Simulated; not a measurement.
A self-consistent single point of KI (Fm-3m, 2 atoms in the cell) with the unnamed code.

Method of the run: PBE0, PAW files at level accurate made with PBE (plane waves; the unnamed code).

```
CELL_PARAMETERS angstrom
      0.00000     3.47725     3.47725
      3.47725     0.00000     3.47725
      3.47725     3.47725     0.00000
ATOMIC_POSITIONS crystal
  K  0.00000 0.00000 0.00000
  I  0.50000 0.50000 0.50000
```

Reference input (self-consistent single point, DFT, PBE0, plane waves, PAW files made with PBE): basis.ecutwfc = 420 eV; kpoints.mp_grid.grid = 4 4 4; hamiltonian.xc = pbe0; hamiltonian.pseudopotentials = {kind: paw} (the program's default PAW files); scf.occupations.method = fixed. This run's input differs from it in these lines:

Unnamed-code input:
```diff
@@ -9,4 +9,2 @@
     - { symbol: I, position: [0.50000000, 0.50000000, 0.50000000] }
-basis:
-  ecutwfc: 420.0 eV
 kpoints:
@@ -15,3 +13,3 @@
   xc: pbe0
-  pseudopotentials: { paw: { folder: ./paw }, kind: paw }
+  pseudopotentials: { kind: paw, level: accurate }
 scf:
```

Output (repeated stretches shortened):

```
   [... inner SCF lines left out ...]
SCF 1 stopped early in 4 iterations: F = -9056.096081 eV  dr2 = 9.00e-4
Functional: x = 0.75 pbe(κ = 0.804, μ = 0.2195149727645171) + 0.25 exact, c = pbe(β = 0.06672455060314922)
Exchange kernel: α = 0.2500, full range, Wigner–Seitz truncation, v(0) = 10646.1263 eV·Å³, q-mesh 4×4×4, nearest image of the exchange supercell L = 19.67 Å, …
SCF 2 stopped early in 5 iterations: F = -9061.137309 eV  dr2 = 7.75e-7
hybrid outer 1: dexx = +4.456e-3 eV, tail = 9.54e-6 eV
Exchange kernel: α = 0.2500, full range, Wigner–Seitz truncation, v(0) = 10646.1263 eV·Å³, q-mesh 4×4×4, nearest image of the exchange supercell L = 19.67 Å, …
SCF 3 converged in 3 iterations: F = -9061.137214 eV  dr2 = 3.50e-9
hybrid outer 2: dexx = +1.352e-7 eV, tail = 1.08e-8 eV, Δε = 1.86e-3 eV (about 7.51e-5 eV left of the loop's levels)
the search or the solves at the SCF's close seem to have found levels that the self-consistency loop had missed (the run counts 1) …
hybrid SCF converged: 2 outer / 8 inner (+4 warm-up), last move |dexx| = 1.35e-7 eV, tail = 1.08e-8 eV
Stability not checked (fock_operator)
Free energy (F): -9061.137214 eV
Frozen-core exchange: fock
Internal energy: -9061.137214 eV  (E = F + TS)
E sigma→0 (E₀):  -9061.137214 eV
Fermi energy:    1.568472 eV
--- Forces (eV/Å), atoms counted from 1 ---
  atom   1  K     -0.00000000     0.00000000     0.00000000
  atom   2  I      0.00000000    -0.00000000     0.00000000
--- Stress (GPa, compression-positive) ---
        1.074321       0.000000      -0.000000
       -0.000000       1.074321       0.000000
        0.000000      -0.000000       1.074321
  P = ⅓ Tr σ = 1.0743 GPa (10.743 kbar)
  The stress holds the Pulay correction. Without it, at fixed plane waves, as pw.x and ABINIT print it: P = 1.0697 GPa
```

The run converged, with 12 iterations in all over 3 SCF loops. Against the reference run the pressure stays at 1.07 GPa and the gap on the mesh moves little (5.778 to 5.774 eV). The full log also holds: “WARN basis.ecutwfc = 620 eV, the default”.

The starting cell comes from a database of computed structures (which also holds hypothetical and non-ambient phases and stackings), without a prior relaxation at this level. Its lattice was rescaled by a random factor within 2.5 % of one. Spin-orbit coupling is off. The unnamed code's pressure includes its estimate of the finite-basis (Pulay) stress.

Cost on one core of a shared machine: roughly 60 s.
